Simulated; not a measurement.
Start of a relaxation of Ru-slab on TiN(111), Ti-ended-slab (a run towards one local minimum of the spacing) (layers strained to one cell):

```yaml
crystal:
  lattice:
    - [5.12403, 0.00000, 0.00000]
    - [-2.56201, 4.43754, 0.00000]
    - [0.00000, 0.00000, 34.33000]
  atoms:
    - { symbol: Ti, position: [0.33333, 0.33333, 0.26216] }
    - { symbol: Ti, position: [0.66667, 0.00000, 0.26216] }
    - { symbol: Ti, position: [0.00000, 0.66667, 0.26216] }
    - { symbol: N, position: [0.33333, 0.00000, 0.29765] }
    - { symbol: N, position: [0.66667, 0.66667, 0.29765] }
    - { symbol: N, position: [0.00000, 0.33333, 0.29765] }
    - { symbol: Ti, position: [0.00000, 0.00000, 0.33313] }
    - { symbol: Ti, position: [0.33333, 0.66667, 0.33313] }
    - { symbol: Ti, position: [0.66667, 0.33333, 0.33313] }
    - { symbol: N, position: [0.33333, 0.33333, 0.36862] }
    - { symbol: N, position: [0.66667, 0.00000, 0.36862] }
    - { symbol: N, position: [0.00000, 0.66667, 0.36862] }
    - { symbol: Ti, position: [0.33333, 0.00000, 0.40410] }
    - { symbol: Ti, position: [0.66667, 0.66667, 0.40410] }
    - { symbol: Ti, position: [0.00000, 0.33333, 0.40410] }
    - { symbol: N, position: [0.00000, 0.00000, 0.43959] }
    - { symbol: N, position: [0.33333, 0.66667, 0.43959] }
    - { symbol: N, position: [0.66667, 0.33333, 0.43959] }
    - { symbol: Ti, position: [0.33333, 0.33333, 0.47507] }
    - { symbol: Ti, position: [0.66667, 0.00000, 0.47507] }
    - { symbol: Ti, position: [0.00000, 0.66667, 0.47507] }
    - { symbol: Ru, position: [0.16667, 0.83333, 0.55127] }
    - { symbol: Ru, position: [0.16667, 0.33333, 0.55127] }
    - { symbol: Ru, position: [0.66667, 0.83333, 0.55127] }
    - { symbol: Ru, position: [0.66667, 0.33333, 0.55127] }
    - { symbol: Ru, position: [0.00000, 0.00000, 0.61346] }
    - { symbol: Ru, position: [0.00000, 0.50000, 0.61346] }
    - { symbol: Ru, position: [0.50000, 0.00000, 0.61346] }
    - { symbol: Ru, position: [0.50000, 0.50000, 0.61346] }
    - { symbol: Ru, position: [0.16667, 0.83333, 0.67565] }
    - { symbol: Ru, position: [0.16667, 0.33333, 0.67565] }
    - { symbol: Ru, position: [0.66667, 0.83333, 0.67565] }
    - { symbol: Ru, position: [0.66667, 0.33333, 0.67565] }
    - { symbol: Ru, position: [0.00000, 0.00000, 0.73784] }
    - { symbol: Ru, position: [0.00000, 0.50000, 0.73784] }
    - { symbol: Ru, position: [0.50000, 0.00000, 0.73784] }
    - { symbol: Ru, position: [0.50000, 0.50000, 0.73784] }
```

Level of theory: PBE+D3(BJ) (plane waves to 420 eV, PAW). Spin–orbit coupling is left out; the runs are not spin-polarised. Its k-point mesh 7×7×1, Fermi–Dirac width 0.05 eV. A dipole correction is on.

Held fixed: the whole cell; x and y of atoms 30, 31, 32, 33, 34, 35, 36, 37 are held; free forces relaxed under 0.02 eV/Å.

Question: What does it relax into, and how much energy is released?

Answer: The energy falls by 1.465 eV, and the end has space group P3, which the start had and the run cannot lower; the largest move of an atom within the cell is 0.271 Å (Ru23).

```yaml
crystal:
  lattice:
    - [5.12403, 0.00000, 0.00000]
    - [-2.56201, 4.43754, 0.00000]
    - [0.00000, 0.00000, 34.33000]
  atoms:
    - { symbol: Ti, position: [0.33323, 0.33334, 0.26812] }
    - { symbol: Ti, position: [0.66666, 0.99989, 0.26812] }
    - { symbol: Ti, position: [0.00011, 0.66677, 0.26812] }
    - { symbol: N, position: [0.33342, 0.00010, 0.30065] }
    - { symbol: N, position: [0.66669, 0.66658, 0.30065] }
    - { symbol: N, position: [0.99990, 0.33331, 0.30065] }
    - { symbol: Ti, position: [0.00000, 0.00000, 0.33619] }
    - { symbol: Ti, position: [0.33333, 0.66667, 0.33619] }
    - { symbol: Ti, position: [0.66667, 0.33333, 0.33611] }
    - { symbol: N, position: [0.33363, 0.33331, 0.37255] }
    - { symbol: N, position: [0.66669, 0.00032, 0.37255] }
    - { symbol: N, position: [0.99968, 0.66637, 0.37255] }
    - { symbol: Ti, position: [0.33303, 0.99950, 0.40891] }
    - { symbol: Ti, position: [0.66647, 0.66697, 0.40891] }
    - { symbol: Ti, position: [0.00050, 0.33353, 0.40891] }
    - { symbol: N, position: [0.00000, 0.00000, 0.44437] }
    - { symbol: N, position: [0.33333, 0.66667, 0.44421] }
    - { symbol: N, position: [0.66667, 0.33333, 0.44280] }
    - { symbol: Ti, position: [0.34141, 0.33404, 0.47766] }
    - { symbol: Ti, position: [0.66596, 0.00738, 0.47766] }
    - { symbol: Ti, position: [0.99262, 0.65859, 0.47766] }
    - { symbol: Ru, position: [0.17878, 0.84743, 0.54363] }
    - { symbol: Ru, position: [0.15257, 0.33135, 0.54363] }
    - { symbol: Ru, position: [0.66865, 0.82122, 0.54363] }
    - { symbol: Ru, position: [0.66667, 0.33333, 0.54409] }
    - { symbol: Ru, position: [0.00000, 0.00000, 0.60767] }
    - { symbol: Ru, position: [0.00055, 0.50148, 0.60847] }
    - { symbol: Ru, position: [0.50093, 0.99945, 0.60847] }
    - { symbol: Ru, position: [0.49852, 0.49907, 0.60847] }
    - { symbol: Ru, position: [0.16667, 0.83333, 0.67152] }
    - { symbol: Ru, position: [0.16667, 0.33333, 0.67152] }
    - { symbol: Ru, position: [0.66667, 0.83333, 0.67152] }
    - { symbol: Ru, position: [0.66667, 0.33333, 0.67088] }
    - { symbol: Ru, position: [0.00000, 0.00000, 0.73419] }
    - { symbol: Ru, position: [0.00000, 0.50000, 0.73418] }
    - { symbol: Ru, position: [0.50000, 0.00000, 0.73418] }
    - { symbol: Ru, position: [0.50000, 0.50000, 0.73418] }
```
